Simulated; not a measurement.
Consider W in the bcc (W type) structure (space group Im-3m, No. 229; a = 3.184 Å).

Structures relaxed with PBE, no spin-orbit coupling.

Base:

Simulated powder pattern, Cu Kα1, λ = 1.54056 Å (kinematic, ideal powder, no thermal factors, no anomalous dispersion; the 14 strongest lines at most, above 2 %, up to 2θ = 90°):

| 2θ (°) | I/Imax (%) | hkl |
|---|---|---|
| 40.02 | 100 | (110) |
| 57.88 | 17 | (200) |
| 72.69 | 36 | (211) |
| 86.37 | 12 | (220) |

After one change:

Simulated powder pattern, Cu Kα1, λ = 1.54056 Å (kinematic, ideal powder, no thermal factors, no anomalous dispersion; the 18 strongest lines at most, above 2 %, up to 2θ = 90°):

| 2θ (°) | I/Imax (%) |
|---|---|
| 39.49 | 100 |
| 39.61 | 100 |
| 45.68 | 67 |
| 46.62 | 32 |
| 66.41 | 11 |
| 66.76 | 11 |
| 67.32 | 43 |
| 80.18 | 26 |
| 80.42 | 27 |
| 81.64 | 13 |
| 81.72 | 13 |
| 85.00 | 11 |
| 85.33 | 12 |

### Question
Name the change that was made. The space groups are those of the orderings on the bcc lattice before relaxation.
A. x(Os) = 0.667, 3 atoms, I4/mmm
B. x(Os) = 0.75, 4 atoms, Fm-3m
C. x(Os) = 0.5, 4 atoms, P2_1/m
D. x(Os) = 0.5, 4 atoms, Fd-3m

### Answer
C, x(Os) = 0.5, 4 atoms, P2_1/m. Its volume per atom is 15.33 Å³ against 16.13 Å³. In relaxation the cell left the bcc lattice for a slightly distorted fcc-like packing, which raised its space group to Pmmn (No. 59).

These are small ordered cells, not random alloys; other orderings at the same x differ. Relaxations keep at least the symmetry of their start, so a distortion to a lower symmetry is not found, and other phases are reached only where the start's symmetry allows a downhill path to them, as here. Run without spin polarisation: OsW, Os3W and Os2W.
